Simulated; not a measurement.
Starting geometry of a relaxation of a model of amorphous Ta$_{14}$Zr$_{6}$O$_{47}$, as a machine-learned potential (CHGNet) left it. It is a model cell: composition and starting density were chosen by hand, and all elements were melted together.

```
CELL_PARAMETERS angstrom
      9.56259     0.00000     0.00000
      0.00000     9.56259     0.00000
      0.00000     0.00000     9.56259
ATOMIC_POSITIONS crystal
  Ta 0.58351 0.45831 0.66990
  Ta 0.40751 0.41654 0.02174
  Ta 0.41173 0.04995 0.85198
  Ta 0.63368 0.92987 0.37458
  Ta 0.72536 0.16592 0.08657
  Ta 0.41414 0.46967 0.34757
  Ta 0.08340 0.95755 0.71952
  Ta 0.34513 0.09589 0.22083
  Ta 0.82663 0.73924 0.64563
  Ta 0.00988 0.97775 0.09618
  Ta 0.49292 0.74928 0.07236
  Ta 0.06948 0.46749 0.50417
  Ta 0.29424 0.21686 0.58945
  Ta 0.72625 0.09953 0.70842
  Zr 0.96144 0.09256 0.41309
  Zr 0.34227 0.73311 0.57249
  Zr 0.91386 0.68613 0.29877
  Zr 0.04649 0.29843 0.87340
  Zr 0.11687 0.67446 0.94025
  Zr 0.75793 0.49715 0.98267
  O  0.98074 0.51105 0.92756
  O  0.58627 0.08400 0.22746
  O  0.98458 0.76550 0.77510
  O  0.86466 0.17228 0.22162
  O  0.04145 0.75691 0.11708
  O  0.92439 0.10296 0.75055
  O  0.08223 0.55275 0.32328
  O  0.17864 0.60600 0.61995
  O  0.64310 0.68524 0.97195
  O  0.97397 0.89132 0.55958
  O  0.61929 0.10421 0.88554
  O  0.96853 0.30063 0.45208
  O  0.32598 0.62863 0.98872
  O  0.90896 0.59381 0.51440
  O  0.34549 0.64711 0.37646
  O  0.70499 0.29317 0.66960
  O  0.26050 0.37774 0.45027
  O  0.38643 0.16477 0.01778
  O  0.81099 0.56320 0.17414
  O  0.13715 0.08374 0.54911
  O  0.61931 0.33780 0.09519
  O  0.47892 0.55533 0.16775
  O  0.14628 0.06440 0.25353
  O  0.36886 0.90830 0.17423
  O  0.12091 0.33423 0.66976
  O  0.50137 0.64236 0.65896
  O  0.27064 0.88770 0.70100
  O  0.82975 0.98938 0.01958
  O  0.91626 0.91527 0.28048
  O  0.74781 0.77466 0.45012
  O  0.74676 0.06915 0.49362
  O  0.23178 0.39100 0.94249
  O  0.47726 0.88579 0.46848
  O  0.40885 0.36111 0.67322
  O  0.44648 0.87075 0.91417
  O  0.71360 0.89115 0.70790
  O  0.37394 0.14059 0.41277
  O  0.75535 0.57337 0.74132
  O  0.11983 0.90843 0.92814
  O  0.35587 0.32792 0.20545
  O  0.22720 0.12968 0.78661
  O  0.61974 0.80890 0.21570
  O  0.54880 0.44504 0.87840
  O  0.83254 0.28903 0.94890
  O  0.06917 0.15359 0.01943
  O  0.57357 0.44711 0.45828
  O  0.47064 0.10257 0.66876
```

Method: PBE, scalar-relativistic without spin-orbit coupling (plane waves to 420 eV, PAW). Sampling: the zone centre alone; Fermi-Dirac width 0.02 eV; no spin polarisation. The cell may change its volume and shape.

Neighbours within Ta-Ta 3.12 Å, Ta-Zr 3.27 Å, Ta-O 2.50 Å, Zr-Zr 3.41 Å, Zr-O 2.88 Å, O-O 1.58 Å count as bonded. Two cations that share two anions don't count as bonded, nor two that share one unless they lie closer than Ta-Ta 3.04 Å, Ta-Zr 3.18 Å, Zr-Zr 3.32 Å.

What does the relaxation do?

The energy falls by 19 meV/atom in 30 steps, and the largest force component goes from 0.59 to 0.018 eV/Å. The run converged. The volume changes by +0.9 %, to 882.6 Å³ (the energy change holds a step of up to some meV/atom where a fresh plane-wave basis is taken at the new cell). Stress components of up to 0.0 GPa stay. Mean coordination at one set of cut-offs (metal atoms count anions alone where O, N, F or Cl are present): Ta 6.00 to 6.07, Zr 6.17 to 6.17, O 2.57 to 2.60.

Which 12 atoms move most, and how (Å, apart from the cell's own change and a common shift)?


| atom | dx | dy | dz |
|---|---|---|---|
| O67 | 0.49 | -0.48 | 0.03 |
| O33 | -0.33 | 0.52 | 0.00 |
| O54 | 0.20 | -0.49 | -0.02 |
| Ta2 | 0.05 | -0.49 | 0.00 |
| O42 | -0.31 | -0.16 | -0.25 |
| O35 | 0.39 | -0.02 | 0.06 |
| Ta13 | -0.31 | 0.22 | -0.05 |
| O28 | 0.04 | 0.18 | -0.34 |
| Zr19 | -0.22 | 0.28 | 0.14 |
| O25 | -0.23 | 0.27 | 0.11 |
| O49 | -0.36 | 0.08 | 0.06 |
| O32 | 0.31 | -0.03 | -0.18 |
